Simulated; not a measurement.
```xyz
24
Lattice="3.8781 0.0000 0.0000 0.0000 3.8781 0.0000 0.0000 0.0000 33.3344" Properties=species:S:1:pos:R:3 pbc="T T T"
Sc     0.0000     0.0000     0.1151
As     1.9391     1.9391     0.0341
Sc     1.9391     1.9391     2.7993
As     0.0000     0.0000     2.8150
Sc     0.0000     0.0000     5.5580
As     1.9391     1.9391     5.5456
Sc     1.9391     1.9391     8.2885
As     0.0000     0.0000     8.3009
Sc     0.0000     0.0000    11.0472
As     1.9391     1.9391    11.0315
Sc     1.9391     1.9391    13.7314
As     0.0000     0.0000    13.8124
Li     0.0000     0.0000    16.5070
Br     1.9391     1.9391    16.6575
Li     1.9391     1.9391    19.4963
Br     0.0000     0.0000    19.4315
Li     0.0000     0.0000    22.1783
Br     1.9391     1.9391    22.2122
Li     1.9391     1.9391    25.0025
Br     0.0000     0.0000    24.9686
Li     0.0000     0.0000    27.6845
Br     1.9391     1.9391    27.7493
Li     1.9391     1.9391    30.6738
Br     0.0000     0.0000    30.5234
```

These are PBE (plane waves to 420 eV, PAW) values and carry that method's errors. Scalar-relativistic, without spin–orbit coupling. Its k-point mesh 10×10×1, Fermi–Dirac width 0.05 eV.

Task: This cell holds two materials in layers. Name them, and give the strain, in plane and along the normal, of the one that is held on the other's in-plane lattice, against its own free bulk.

Result: A (001) superlattice of 6 layers of ScAs and 6 of LiBr (both in the rock salt type), in-plane lattice that of ScAs; the cell holds Sc6As6Li6Br6.
* **strain of bulk LiBr held on this lattice, in plane and along the normal**: -0.46 %, then +0.42 %
